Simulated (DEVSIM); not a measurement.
System: InP n-i-p diode, at 400 K.

```
layer (left to right)  material  thickness (μm)  Nd (cm⁻³)  Na (cm⁻³)  τn (s)  τp (s)
---------------------  --------  --------------  ---------  ---------  ------  ------
1                           InP           0.490     1.3e17          -  5.2e-8  5.2e-8
2                           InP           0.250          -     1.6e13  5.2e-8  5.2e-8
3                           InP           0.440          -     4.8e17  5.2e-8  5.2e-8
```

Left contact: ohmic. Right contact: ohmic. Voltage is applied to the left contact. Recombination: SRH at mid-gap, radiative. Mobility is μmin + (μ − μmin)/(1 + (N/Nref)^α).

This is a model device: material constants are rounded textbook-type values typed into the input, and sizes, dopings and lifetimes were drawn at random. Values at 300 K; Nc and Nv go as T^1.5, mobilities as T to minus their exponent, the gap by Varshni's rule with the affinity fixed.

```tsv
parameter	InP
gap (eV)	1.344
affinity (eV)	4.38
permittivity	12.5
Nc (cm⁻³)	5.7e17
Nv (cm⁻³)	1.1e19
μn (cm²/Vs)	5200
μp (cm²/Vs)	170
μn,min	400
μp,min	10
Nref,n	3e17
Nref,p	4.9e17
αn	0.47
αp	0.62
T exponent of μn	2
T exponent of μp	2
B (cm³/s)	1.2e-10
Varshni α (eV/K)	0.000363
Varshni β (K)	162
```

Model (solved in DEVSIM): 1D drift-diffusion, Boltzmann statistics, complete ionisation; no tunnelling, impact ionisation, image-force lowering or self-heating.

The doping Nd of layer 1 was swept, all else fixed.

| doping Nd of layer 1 (cm^-3) | dark forward voltage at 1 A/cm² (V) | potential step across the device at zero bias (V) | dark forward voltage at 100 A/cm² (V) |
|---|---|---|---|
| 3.9e15 | 0.699 | 1.002 | 0.888 |
| 1.3e16 | 0.735 | 1.043 | 0.905 |
| 3.9e16 | 0.756 | 1.081 | 0.919 |
| 1.3e17 | 0.768 | 1.123 | 0.928 |
| 3.9e17 | 0.771 | 1.161 | 0.931 |

From the first row to the last the dark forward voltage at 1 A/cm² goes from 0.699 to 0.771. From the first row to the last the potential step across the device at zero bias goes from 1.002 to 1.161.
